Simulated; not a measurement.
Surface energy of the (111) surface of tetragonal BaTiO3 in its 1x1 cell (cut with top plane Ba + 3 O, bottom plane Ti), relaxed from an ideal cut (the real face may reconstruct), with unlike faces, outermost plane spacing 0.07 Å in the ideal cut, from a spin-polarised start, worked from total energies, which count from the potentials' own zero.

Computed with PBE (plane waves to 420 eV, PAW).

Model: 30-atom slab, Ba6O18Ti6, 12.8 Å thick at the start, 5x5x1 mesh, Fermi-Dirac 0.025 eV, dipole correction, all atoms relaxed; symmetry of the start imposed; spin-polarised from one start with parallel moments (other orders not tried), ending with about 1.0 μB a cell, a value that depends on the mesh; orders that need a larger cell were not tried, no spin-orbit, no U. The slab shows no gap over 0.04 eV on its mesh. The cut is polar, as charged BaO3 and Ti planes alternate along the normal, so the surface energy includes the cost of compensating charge on the two faces and can change with the slab's thickness; only this thickness was run.

| quantity | value |
|---|---|
| slab, Ba6O18Ti6 | -60951.9989 eV |
| bulk cell, BaO3Ti, on the slab's in-plane mesh | -10159.6190 eV |
| area of one face | 28.521 Å² |

Problem. What surface energy follows, as the mean over the slab's two faces?

Solution. the slab holds N = 6 bulk cells, so E(slab) − N·E(bulk) = 5.715 eV. Divided by 2A = 57.04 Å² this is 100.2 meV/Å², and with 1 eV/Å² = 16.02 J/m², γ = 1.61 J/m².
